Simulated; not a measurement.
Cell and atoms of amorphous germanium telluride (Ge27Te27):

```yaml
crystal:
  lattice:
    - [11.66825, 0.00000, 0.00000]
    - [0.00000, 11.66825, 0.00000]
    - [0.00000, 0.00000, 11.66825]
  atoms:
    - { symbol: Ge, position: [0.18876, 0.00106, 0.88312] }
    - { symbol: Ge, position: [0.07220, 0.35520, 0.18389] }
    - { symbol: Ge, position: [0.51674, 0.67581, 0.52775] }
    - { symbol: Ge, position: [0.20627, 0.06026, 0.38233] }
    - { symbol: Ge, position: [0.15067, 0.40284, 0.52448] }
    - { symbol: Ge, position: [0.20702, 0.40010, 0.85119] }
    - { symbol: Ge, position: [0.49189, 0.30584, 0.45783] }
    - { symbol: Ge, position: [0.26847, 0.75904, 0.83653] }
    - { symbol: Ge, position: [0.66921, 0.99768, 0.35825] }
    - { symbol: Ge, position: [0.56293, 0.50027, 0.19738] }
    - { symbol: Ge, position: [0.76995, 0.77488, 0.91369] }
    - { symbol: Ge, position: [0.82343, 0.29151, 0.55261] }
    - { symbol: Ge, position: [0.07829, 0.80953, 0.73467] }
    - { symbol: Ge, position: [0.94255, 0.92146, 0.86159] }
    - { symbol: Ge, position: [0.43879, 0.17586, 0.82770] }
    - { symbol: Ge, position: [0.60047, 0.83356, 0.05117] }
    - { symbol: Ge, position: [0.87615, 0.66071, 0.12934] }
    - { symbol: Ge, position: [0.75996, 0.36389, 0.14784] }
    - { symbol: Ge, position: [0.81858, 0.96608, 0.68192] }
    - { symbol: Ge, position: [0.52545, 0.09651, 0.19800] }
    - { symbol: Ge, position: [0.77063, 0.10350, 0.94615] }
    - { symbol: Ge, position: [0.25749, 0.69253, 0.05680] }
    - { symbol: Ge, position: [0.99164, 0.82537, 0.25680] }
    - { symbol: Ge, position: [0.41355, 0.42520, 0.78008] }
    - { symbol: Ge, position: [0.90639, 0.53976, 0.75591] }
    - { symbol: Ge, position: [0.39558, 0.78111, 0.29608] }
    - { symbol: Ge, position: [0.78283, 0.69464, 0.51976] }
    - { symbol: Te, position: [0.77680, 0.97066, 0.14670] }
    - { symbol: Te, position: [0.01762, 0.65877, 0.56951] }
    - { symbol: Te, position: [0.66212, 0.71005, 0.24223] }
    - { symbol: Te, position: [0.17890, 0.69052, 0.30930] }
    - { symbol: Te, position: [0.41925, 0.93867, 0.79917] }
    - { symbol: Te, position: [0.02816, 0.33489, 0.71770] }
    - { symbol: Te, position: [0.11289, 0.02613, 0.66316] }
    - { symbol: Te, position: [0.08835, 0.55330, 0.97397] }
    - { symbol: Te, position: [0.70988, 0.23358, 0.34559] }
    - { symbol: Te, position: [0.92948, 0.26922, 0.00279] }
    - { symbol: Te, position: [0.10129, 0.00534, 0.17059] }
    - { symbol: Te, position: [0.66488, 0.78923, 0.70824] }
    - { symbol: Te, position: [0.90959, 0.49291, 0.28617] }
    - { symbol: Te, position: [0.25326, 0.20922, 0.97527] }
    - { symbol: Te, position: [0.37697, 0.93005, 0.11362] }
    - { symbol: Te, position: [0.70471, 0.47984, 0.63186] }
    - { symbol: Te, position: [0.58229, 0.22982, 0.01222] }
    - { symbol: Te, position: [0.41676, 0.88976, 0.49457] }
    - { symbol: Te, position: [0.45363, 0.58102, 0.00460] }
    - { symbol: Te, position: [0.87909, 0.93685, 0.46178] }
    - { symbol: Te, position: [0.40873, 0.51397, 0.37517] }
    - { symbol: Te, position: [0.33132, 0.61091, 0.66176] }
    - { symbol: Te, position: [0.31689, 0.26004, 0.61548] }
    - { symbol: Te, position: [0.69063, 0.15494, 0.69121] }
    - { symbol: Te, position: [0.04172, 0.23302, 0.39296] }
    - { symbol: Te, position: [0.35228, 0.22589, 0.28410] }
    - { symbol: Te, position: [0.75253, 0.54334, 0.95693] }
```

Level of theory: PBE, scalar-relativistic without spin-orbit coupling, PAW (unnamed code default set, large-core Te) (plane waves to 420 eV). Neutral PBE cell, which sets pressure and energy: sampling: a 2×2×2 Γ-centred mesh; Fermi-Dirac width 0.05 eV; no spin polarisation.

The cell was made by melting and quenching with the CHGNet potential and then relaxed with DFT. The hot cell started wider than the set density and was brought back towards it in steps. It is the lowest in DFT energy of 4 quenches. It is a model cell: composition and starting density were chosen by hand, and all elements were melted together. No dispersion term was used. A short ab initio anneal came between quench and relaxation. Its density started from a set value of 5.65 and ended at 5.65 g/cm³. The quench (nominally 21 K/ps over its main leg) was far faster than any real one, so the model tends to hold more defects than a real film. One small periodic cell is one sample of the glass; other quenches scatter about these values. The volume was held where the preparation left it.

Question: Give the pressure, the energy against reference phases and the spacing of the highest filled and lowest empty levels.

Answer: 
| Item | Value |
|---|---|
| Pressure on a 2×2×2 Γ-centred mesh | 1.37 GPa |
| Largest force and stress component on that mesh (the relaxation ran on one k-point at (1/4, 1/4, 1/4)) | 0.27 eV/Å and 1.5 GPa |
| Energy relative to GeTe (R3m) (lowest mix at this level among the phases computed, not always the ambient ones) | 0.160 eV/atom |
| Gap on a 2×2×2 Γ-centred mesh (PBE) | none: the highest filled and lowest empty bands overlap by 0.07 eV |

Question: At PBE and the zone centre, how localised are the states just below and above the Fermi level (participation number: the atoms over which a state spreads)?

Answer: The highest filled state is spread over 30.5 atoms' worth, largest on Te36, with weights by element (charge in smoothed Voronoi cells) Te 0.64, Ge 0.36. The lowest empty state is spread over 27.9 atoms' worth, largest on Te54, with weights by element (charge in smoothed Voronoi cells) Te 0.58, Ge 0.42.

The levels at the Fermi energy are partly filled. A closed spacing in one fast-quenched cell at PBE doesn't show the material to be a metal.

Cut-offs for bonds: Ge-Ge 2.85 Å, Ge-Te 3.14 Å, Te-Te 3.31 Å.
